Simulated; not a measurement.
A 97-atom cell of Ag interstitial in monoclinic HfO2, charge 0, off equilibrium (a step of a relaxation). Computed with PBE, PAW (plane waves to 420 eV). 2×2×2 shifted k-points, spin-polarised from a moment of 1 μB. The relaxation began from the geometry relaxed at the charge before, with small random moves. Other starts of this defect can end lower.

```
97
Lattice="10.323 0.000 0.003 0.000 10.424 0.000 -1.800 0.000 10.552" Properties=species:S:1:pos:R:3 pbc="T T T"
Hf     1.339     0.244     0.998
Hf     0.799     2.392     3.674
Hf     3.480     2.842     1.512
Hf     3.032     4.968     4.176
O     -0.687     1.181     4.713
O      0.116     1.863     1.697
O      1.455     3.848     5.159
O      1.895     3.958     2.519
O      2.534     1.312     2.656
O      2.885     1.389     0.037
O      4.242     3.517     3.417
O      4.691     4.349     0.783
Hf     0.295     0.276     6.403
Hf    -0.115     2.406     9.020
Hf     2.560     2.831     6.798
Hf     2.138     5.004     9.452
O     -1.312     0.892     9.728
O     -0.908     1.702     7.207
O      0.529     3.907    10.438
O      0.979     3.944     7.793
O      1.469     1.280     7.999
O      1.886     1.313     5.367
O      3.319     3.509     8.704
O      3.794     4.307     6.074
Hf     1.245     5.449     1.090
Hf     0.796     7.474     3.756
Hf     3.541     8.040     1.502
Hf     3.002    10.215     4.123
O     -0.386     6.016     4.473
O      0.046     6.958     1.848
O      1.414     9.009     5.139
O      2.031     9.091     2.438
O      2.380     6.446     2.764
O      2.825     6.573     0.110
O      4.263     8.701     3.442
O      4.694     9.551     0.769
Hf     0.325     5.407     6.386
Hf    -0.105     7.612     8.997
Hf     2.560     8.032     6.795
Hf     2.155    10.215     9.407
O     -1.309     6.128     9.743
O     -0.863     6.929     7.093
O      0.574     9.111    10.370
O      0.989     9.167     7.766
O      1.471     6.479     8.027
O      1.930     6.511     5.400
O      3.332     8.712     8.688
O      3.723     9.545     6.066
Hf     6.409     0.238     1.107
Hf     5.919     2.393     3.723
Hf     8.661     2.857     1.525
Hf     8.176     4.960     4.167
O      4.729     0.888     4.462
O      5.232     1.756     1.800
O      6.605     3.857     5.148
O      7.040     3.948     2.517
O      7.527     1.267     2.791
O      7.991     1.341     0.142
O      9.397     3.529     3.397
O      9.813     4.403     0.806
Hf     5.422     0.216     6.414
Hf     5.046     2.400     9.020
Hf     7.723     2.824     6.834
Hf     7.298     5.014     9.452
O      3.871     0.893     9.732
O      4.268     1.724     7.118
O      5.709     3.880    10.423
O      6.150     3.954     7.787
O      6.607     1.273     8.062
O      6.988     1.326     5.452
O      8.482     3.520     8.733
O      8.931     4.299     6.087
Hf     6.415     5.422     1.093
Hf     5.948     7.581     3.739
Hf     8.610     8.014     1.553
Hf     7.994    10.248     4.294
O      4.751     6.089     4.472
O      5.229     6.915     1.841
O      6.528     9.068     5.209
O      7.029     9.171     2.539
O      7.545     6.453     2.749
O      7.983     6.569     0.120
O      9.200     8.496     3.589
O      9.850     9.526     0.824
Hf     5.497     5.439     6.370
Hf     5.049     7.609     9.008
Hf     7.733     8.038     6.830
Hf     7.285    10.206     9.477
O      3.850     6.118     9.740
O      4.301     6.934     7.098
O      5.696     9.088    10.450
O      6.141     9.168     7.817
O      6.634     6.491     8.037
O      7.094     6.551     5.399
O      8.487     8.711     8.721
O      8.911     9.552     6.099
Ag     0.142    -0.258     3.248
```

**Question.** Which atoms (counted from 1) feel the largest forces, and how much energy is released by the end of this relaxation?

**Answer.** 
```tsv
atom	Fx	Fy	Fz	size (eV/Å)
Hf28	0.23	-0.19	0.20	0.36
Ag97	-0.21	0.24	0.05	0.32
O83	-0.15	-0.21	0.10	0.27
Hf1	-0.07	-0.01	-0.26	0.27
```
Relaxation lowers the energy by 0.033 eV.
